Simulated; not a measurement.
Consider the formation energy of Ba3LaB24 (Im-3m) from the elements. Reaction: La (P6₃/mmc) + 24 B (R-3m) + 3 Ba (bcc) → Ba3LaB24 (Im-3m). The sign is products less reactants. The value is per atom of the solid.

Ba3LaB24 (Im-3m), 28 atoms in the cell; this is a structure built by hand that this text hasn't matched to a measured one, k-point mesh 6×6×6 on the run's own vectors.
```xyz
28
Lattice="-4.2350 4.2350 4.2350 4.2350 -4.2350 4.2350 4.2350 4.2350 -4.2350" Properties=species:S:1:pos:R:3 pbc="T T T"
La     0.0000     0.0000     0.0000
B      0.8614     2.1142     2.1142
B      3.3735     2.1208     2.1208
B      2.1142     0.8614     2.1142
B      2.1208     3.3735     2.1208
B      2.1142     2.1142     0.8614
B      2.1208     2.1208     3.3735
Ba     0.0000     0.0000     4.2350
B      5.0964    -2.1208     2.1208
B      3.3735     2.1208    -2.1208
B     -2.1208     5.0964     2.1208
B      2.1208     3.3735    -2.1208
B      2.1208     2.1208     5.0964
B      2.1142     2.1142    -0.8614
Ba     0.0000     4.2350     0.0000
B      5.0964     2.1208    -2.1208
B      3.3735    -2.1208     2.1208
B      2.1208     5.0964     2.1208
B      2.1142    -0.8614     2.1142
B     -2.1208     2.1208     5.0964
B      2.1208    -2.1208     3.3735
Ba     4.2350     0.0000     0.0000
B      5.0964     2.1208     2.1208
B     -0.8614     2.1142     2.1142
B      2.1208     5.0964    -2.1208
B     -2.1208     3.3735     2.1208
B      2.1208    -2.1208     5.0964
B     -2.1208     2.1208     3.3735
```

La (P6₃/mmc), 4 atoms in the cell, k-point mesh 18×18×6 on the run's own vectors. Conventional cell: a = 3.769 Å, b = 3.769 Å, c = 12.113 Å, α = 90.00°, β = 90.00°, γ = 120.00°.

B (R-3m), 12 atoms in the cell, k-point mesh 8×8×8 on the run's own vectors. Conventional cell: a = b = 4.8986 Å, c = 12.5463 Å, α = β = 90.00°, γ = 120.00°.

Ba (bcc, Im-3m), 1 atom in the cell, k-point mesh 18×18×18 on the run's own vectors. Conventional cell: a = b = c = 5.0200 Å, α = β = γ = 90.00°.

All numbers come from an electronic-structure code, plane waves with PAW, the program's default PAW set, cutoff 420 eV. The structures are at rest with PBE. Neutral cells; Fermi-Dirac smearing of at most 0.10 eV in the solids, energies taken to zero width. Larger cells are relaxed from a start prepared with the learned potential CHGNet, on a coarser mesh till forces fall under 0.03 eV/Å, which some starts already meet. A dispersion term (D3(BJ), or D4 for r2SCAN) was computed beside these levels and is taken off wherever the name lacks it. Static lattices, no vibrational contributions. The structures are the rest points that the relaxations reached, not proven lowest. Spin-orbit coupling is left out.

**Question.** What value does PBE give?

**Answer.** -0.47 eV/atom, for La (P6₃/mmc) + 24 B (R-3m) + 3 Ba (bcc) → Ba3LaB24 (Im-3m).
